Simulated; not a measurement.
# R-3m CaC6: isotropic strain +0.77 %

Base system: CaC6 (space group R-3m, No. 166; a = 4.326 Å, c = 13.294 Å (hexagonal axes); the known graphite intercalation compound, with Ca between graphene layers; cell relaxed at the level below).

Perturbation: the cell is scaled by 1.0077 in all directions; the atoms relax in the strained cell.

Computed with plane-wave PAW DFT at the PBEsol level (unnamed code 420 eV), no spin-orbit coupling. Γ-centred 13×13×13 mesh, Fermi–Dirac width 0.05 eV.

| quantity | base | changed | shift |
|---|---|---|---|
| volume per atom | 10.26 Å³ | 10.50 Å³ | +0.24 Å³ |
| space group | R-3m (No. 166) | R-3m (No. 166) | – |
| energy relative to the base (free energy F) | 0 meV/atom | +3.6 meV/atom | +3.6 meV/atom |
| pressure (mean of the normal stresses, compression positive) | 0.0 GPa | -4.8 GPa | -4.8 GPa |
| band gap | zero | zero | – |

Cost of the whole job for the changed cell (relaxation, final SCF and bands): around 50 core-seconds (rough).

No phonon test of stability was made. The final runs are not spin-polarised.
